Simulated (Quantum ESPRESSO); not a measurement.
## Parameter sweep on YMoC₂ (Pnma, 16 atoms in the cell)

```
CELL_PARAMETERS angstrom
      5.70339     0.00000     0.00000
      0.00000     3.39678     0.00000
      0.00000     0.00000    10.75279
ATOMIC_POSITIONS crystal
  Y  0.58689 0.25000 0.36216
  Y  0.41311 0.75000 0.63784
  Y  0.91311 0.75000 0.86216
  Y  0.08689 0.25000 0.13784
  Mo 0.90159 0.25000 0.61020
  Mo 0.09841 0.75000 0.38980
  Mo 0.59841 0.75000 0.11020
  Mo 0.40159 0.25000 0.88980
  C  0.65757 0.25000 0.74741
  C  0.34243 0.75000 0.25259
  C  0.84243 0.75000 0.24741
  C  0.15757 0.25000 0.75259
  C  0.22111 0.25000 0.48201
  C  0.77889 0.75000 0.51799
  C  0.27889 0.75000 0.98201
  C  0.72111 0.25000 0.01799
```

Base run A: PBEsol, GBRV 1.5 ultrasoft (PBESOL) pseudopotentials run with Quantum ESPRESSO 7.5, self-consistent single point.

Its settings: ecutwfc = 40 Ry; ecutrho = 320 Ry; occupations = smearing; smearing = gauss; degauss = 0.0099958 Ry; potentials = {Y: y_pbesol_v1.4.uspp.F.UPF, Mo: mo_pbesol_v1.uspp.F.UPF, C: c_pbesol_v1.2.uspp.F.UPF}; K_POINTS = automatic 5 8 3 1 1 1; conv_thr = 1e-09 Ry; mixing_beta = 0.7.

The starting cell comes from a database of computed structures (which also holds hypothetical and non-ambient phases and stackings), without a prior relaxation at this level. Spin polarisation is off. In the base run, with a pressure of about -5 GPa the cell is away from its equilibrium volume at this level.

ΔF is the free energy per atom less that of run A. 

Run A gave: pressure (GPa) -5.44; largest force (eV/Å) 0.145; TS (meV/atom) 4.1; k-points 24.

Runs:
- B: degauss, K_POINTS = 0.002205 Ry, automatic 3 5 2 1 1 1
- C: degauss, K_POINTS = 0.0073499 Ry, automatic 3 5 2 1 1 1
- D: degauss, K_POINTS = 0.02205 Ry, automatic 3 5 2 1 1 1
- E: degauss, K_POINTS = 0.002205 Ry, automatic 4 7 2 1 1 1
- F: degauss, K_POINTS = 0.0073499 Ry, automatic 4 7 2 1 1 1
- G: degauss, K_POINTS = 0.02205 Ry, automatic 4 7 2 1 1 1
- H: degauss, K_POINTS = 0.002205 Ry, automatic 5 8 3 1 1 1
- I: degauss, K_POINTS = 0.0073499 Ry, automatic 5 8 3 1 1 1
- J: degauss, K_POINTS = 0.02205 Ry, automatic 5 8 3 1 1 1
- K: degauss, K_POINTS = 0.002205 Ry, automatic 6 9 3 1 1 1
- L: degauss, K_POINTS = 0.0073499 Ry, automatic 6 9 3 1 1 1
- M: degauss, K_POINTS = 0.02205 Ry, automatic 6 9 3 1 1 1

### Question
What does run E change against A?

### Answer
The free energy stays essentially unchanged (within 1 meV/atom), the pressure stays near -5.46 GPa while the xx stress (positive for compression) goes from -5.83 to -5.18 GPa and the largest force moves little (0.145 to 0.143 eV/Å).

### Question
What does run M change against A?

### Answer
The free energy falls by 7.7 meV/atom, the pressure hardly changes (-5.44 to -5.36 GPa) and the largest force goes from 0.145 to 0.116 eV/Å.

| run | ΔF (meV/atom) | pressure (GPa) | largest force (eV/Å) | TS (meV/atom) | k-points |
|---|---|---|---|---|---|
| A | 0.00 | -5.44 | 0.145 | 4.1 | 24 |
| B | 1.48 | -5.50 | 0.195 | 0.3 | 6 |
| C | 0.69 | -5.49 | 0.190 | 1.4 | 6 |
| D | -6.3 | -5.34 | 0.150 | 17.0 | 6 |
| E | 0.48 | -5.46 | 0.143 | 0.3 | 8 |
| F | -0.69 | -5.46 | 0.145 | 2.3 | 8 |
| G | -8.4 | -5.37 | 0.121 | 16.4 | 8 |
| H | 1.95 | -5.48 | 0.171 | 0.2 | 24 |
| I | 0.95 | -5.46 | 0.151 | 2.3 | 24 |
| J | -7.4 | -5.33 | 0.121 | 17.6 | 24 |
| K | 0.97 | -5.48 | 0.156 | 0.3 | 30 |
| L | -0.06 | -5.46 | 0.147 | 2.1 | 30 |
| M | -7.7 | -5.36 | 0.116 | 16.7 | 30 |
